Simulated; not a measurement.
We consider CaBr2 (Pnnm, No. 58), described by HSE06 (PAW).

Settings: plane-wave cutoff 500 eV, 4×4×6 k mesh (along the axes of the cell as run), gaussian smearing 0.02 eV, scalar-relativistic PAW data made under PBE.

Cell (relaxed with r²SCAN):

Space group Pnnm (No. 58); a = 6.587 Å, b = 6.935 Å, c = 4.337 Å, α = β = γ = 90.00°

| atom | site | symmetry | x | y | z |
|---|---|---|---|---|---|
| Ca | 2a | ..2/m | 0.0000 | 0.0000 | 0.0000 |
| Br | 4g | ..m | 0.2639 | 0.3375 | 0.0000 |

### Question
Give the computed band gap.

### Answer

- band gap = 5.93 eV (on the SCF k mesh)

Note: cell and atoms aren't relaxed at this level (pressure 0.4 GPa).

Spin–orbit coupling is not included.

Cost on a shared machine: roughly 15 core-minutes.
